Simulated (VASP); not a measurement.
ZrC: stress against strain

ZrC (rock salt, Fm-3m, 13.069 Å³/atom and stress up to 0.18 GPa in the relaxed cell, cube axes along x, y and z) under an equal strain ε along x and y, with z held. PBE in VASP (plane waves, PAW), 600 eV, 16×16×16 Γ-centred mesh, Methfessel-Paxton smearing 0.10 eV; ions are relaxed, or left where forces stay under 0.02 eV/Å, within the symmetry of each cell. Stress is positive for a compressed cell.

Here s stands for strain and y for stress xx.

```csv
strain (%),stress xx (GPa)
-3.00,?
-1.50,8.97
-1.00,5.73
-0.50,2.69
0.00,-0.18
0.50,-2.87
1.00,-5.40
1.50,-7.78
```

The 7 complete rows are fitted with a straight line, y against s. Means: s 0, y 0.166. About the means, the sum of products is -39.035 and the sum of squares of s is 7.0000; the slope is their ratio. Least squares gives y = 0.166 - 5.5764·s. Residuals (row less fit): 0.439, -0.012, -0.264, -0.346, -0.248, 0.010, 0.419; standard error 0.352 (degrees of freedom: 5). The slope gives the elastic constants C11 + C12 = about 560 GPa.

Q: What does the fit predict for y at s = -3.00, and how far is the calculated value from it?

A: y = 0.166 - 5.5764 × (-3.0) = 16.895 GPa. The calculation gives 19.98 GPa, 3.085 GPa above the prediction (11.1 % of the range of y in the table). The row lies outside the fitted rows, so this is an extrapolation. From the scatter of the fitted rows alone, a prediction at this place has a standard error of 0.549 GPa, so the miss is 5.6 times that.

A polynomial of degree 2 through the 12 other runs of the series gives 19.72 there, so most of the miss is curvature that the fit leaves out. In a metal these values are sensitive to mesh and smearing; energies are taken to zero smearing, stresses follow the free energy. The runs aren't spin-polarised. Rows are the converged runs of the series near zero and its far end, less any whose ions stayed unrelaxed beside relaxed ones; series whose fitted rows scatter by over a few per cent of the range, as at a crossing or softening among them, aren't shown in this form. Most that stay on the fit to the last digits aren't either.
